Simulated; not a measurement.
A computed series for Au: response to strain

The reference is Au in the fcc (Cu type) structure (space group Fm-3m, No. 225; a = 4.125 Å; relaxed with 0.1 eV smearing). Axes: x, y, z lie along the cube axes.

Strains are applied to the cell and any free atomic positions relax; under biaxial strain the out-of-plane vector relaxes too.

All numbers come from plane-wave PAW DFT at the r2SCAN level (unnamed code 500 eV), no spin-orbit coupling.

Candidates:
(a) biaxial strain −2.00 %, plane normal [001], relaxed out of plane
(b) biaxial strain −2.50 %, plane normal [001], relaxed out of plane
(c) biaxial strain −3.00 %, plane normal [001], relaxed out of plane

Notes on the quantities. energy relative to the base: free energy F.

Problem. Order them by energy relative to the base (the unstrained reference), highest first, and estimate each energy in meV/atom.

Solution. (c) biaxial strain −3.00 %, plane normal [001], relaxed out of plane (+7.6 meV/atom), (b) biaxial strain −2.50 %, plane normal [001], relaxed out of plane (+4.8 meV/atom), (a) biaxial strain −2.00 %, plane normal [001], relaxed out of plane (+2.8 meV/atom)

No phonon test of stability was made.
